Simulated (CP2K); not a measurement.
CP2K run on Tl (P6_3/mmc, 2 atoms in the cell): relaxation of cell and atoms.

Level of theory: PBE, GPW, DZVP-MOLOPT-SR-GTH basis, GTH-PBE potentials (GTH_POTENTIALS) (CP2K).

```
CELL_PARAMETERS angstrom
      3.56099     0.00000     0.00000
     -1.78050     3.08391     0.00000
      0.00000     0.00000     5.74933
ATOMIC_POSITIONS crystal
  Tl 0.33333 0.66667 0.25000
  Tl 0.66667 0.33333 0.75000
```

Reference input (self-consistent single point, DFT PBE, GPW, DZVP-MOLOPT-SR-GTH basis, GTH-PBE potentials (GTH_POTENTIALS)): CUTOFF = 500 Ry; REL_CUTOFF = 40 Ry; SMEAR/METHOD = GAUSSIAN; SIGMA = 0.272 eV; KPOINTS/SCHEME = MONKHORST-PACK 7 7 4; GAMMA_CENTERED = T; XC_FUNCTIONAL = PBE; Tl/BASIS_SET = DZVP-MOLOPT-SR-GTH-q13; Tl/POTENTIAL = GTH-PBE-q13; METHOD = GPW; EPS_DEFAULT = 1e-10; NGRIDS = 5. This run's input differs from it in these lines:

```diff
@@ -2,3 +2,3 @@
   PROJECT run
-  RUN_TYPE ENERGY_FORCE
+  RUN_TYPE CELL_OPT
   PRINT_LEVEL LOW
@@ -14,2 +14,3 @@
       EPS_DEFAULT 1E-10
+      EXTRAPOLATION USE_GUESS
     &END QS
@@ -22,3 +23,3 @@
       SCF_GUESS ATOMIC
-      EPS_SCF 1E-6
+      EPS_SCF 1E-7
       MAX_SCF 100
@@ -86,2 +87,20 @@
 &END FORCE_EVAL
+&MOTION
+  &CELL_OPT
+    OPTIMIZER BFGS
+    MAX_ITER 60
+    MAX_FORCE 4E-4
+    RMS_FORCE 3E-4
+    EXTERNAL_PRESSURE [GPa] 0
+    PRESSURE_TOLERANCE [bar] 200
+  &END CELL_OPT
+  &PRINT
+    &CELL ON
+    &END CELL
+    &RESTART OFF
+    &END RESTART
+    &RESTART_HISTORY OFF
+    &END RESTART_HISTORY
+  &END PRINT
+&END MOTION
```

Output, abridged:

```
 SCF WAVEFUNCTION OPTIMIZATION

  Step     Update method      Time    Convergence         Total energy    Change
     1 NoMix/Diag. 0.30E+00      -     0.48386961       -99.8752404051 -9.99E+01
     2 Broy./Diag. 0.30E+00      -     0.00475950      -100.1275953556 -2.52E-01
     3 Broy./Diag. 0.30E+00      -     0.01944394       -99.9391914866  1.88E-01
     4 Broy./Diag. 0.30E+00      -     0.00065312       -99.8007784499  1.38E-01
     5 Broy./Diag. 0.30E+00      -     0.00055033       -99.8108613195 -1.01E-02
     6 Broy./Diag. 0.30E+00      -     0.00010027       -99.8158251155 -4.96E-03
   [... 3 lines left out ...]
    10 Broy./Diag. 0.30E+00      -     0.00001721       -99.8160211846 -5.03E-05
    11 Broy./Diag. 0.30E+00      -     0.00000286       -99.8160709575 -4.98E-05
    12 Broy./Diag. 0.30E+00      -     0.00000076       -99.8160775846 -6.63E-06
    13 Broy./Diag. 0.30E+00      -     0.00000010       -99.8160748512  2.73E-06
  *** SCF run converged in    13 steps ***

  Overlap energy of the core charge distribution:               0.00000000000000
  Self energy of the core charge distribution:               -173.36007203558330
  Core Hamiltonian energy:                                     50.98740663157056
  Hartree energy:                                              35.83066672788190
  Exchange-correlation energy:                                -13.27204601874481
  Smearing free energy correction:                             -0.00203015573456
  Fermi energy:                                                 0.23137156008738

  Total energy:                                               -99.81607485118536
  Total energy (extrapolated to sigma->0):                    -99.81505977331808

   [... lines left out ...]
  Fermi energy:                                                 0.23119676869942
  Total energy:                                               -99.81607848357693
 OPT| Pressure deviation [bar]                                   5221.2820157835
 OPT| Pressure tolerance [bar]                                    200.0000000000
 OPT| Pressure is converged                                                   NO
  Fermi energy:                                                 0.22374126579895
  Total energy:                                               -99.81614250395505
 OPT| Pressure deviation [bar]                                     58.7361151223
 OPT| Pressure tolerance [bar]                                    200.0000000000
 OPT| Pressure is converged                                                  YES
   [... lines left out ...]
  Smearing free energy correction:                             -0.00213008684069
  Fermi energy:                                                 0.22344832257089

  Total energy:                                               -99.81614265502675
  Total energy (extrapolated to sigma->0):                    -99.81507761160641

 ENERGY| Total FORCE_EVAL ( QS ) energy [hartree]            -99.816142655026752
```

The run converged. 

Summary of the result:
| Quantity | Value |
|---|---|
| Free energy E − TS | -2716.1356 eV |
| Fermi level (on the code's own zero) | 6.08 eV |
| Pressure | -0.01 GPa |
| Largest force (vector length) | 0.004 eV/Å |
| Final cell | a = 3.5898 Å, b = 3.5899 Å, c = 5.7658 Å, α = 90.00°, β = 90.00°, γ = 119.75° |
| Final volume per atom | 32.26 Å³ |
| Relaxation steps | 5 |

The starting cell comes from a database of computed structures (which also holds hypothetical and non-ambient phases and stackings), without a prior relaxation at this level. Its lattice was rescaled by a random factor within 2.5 % of one. The cell was relaxed without a symmetry constraint: the final γ of 119.75° instead of the hexagonal 120° is a numerical artefact, not a real distortion of hcp Tl. Values carry the incompleteness of an atom-centred basis.

Cost on one core of a shared machine: roughly 2 min.
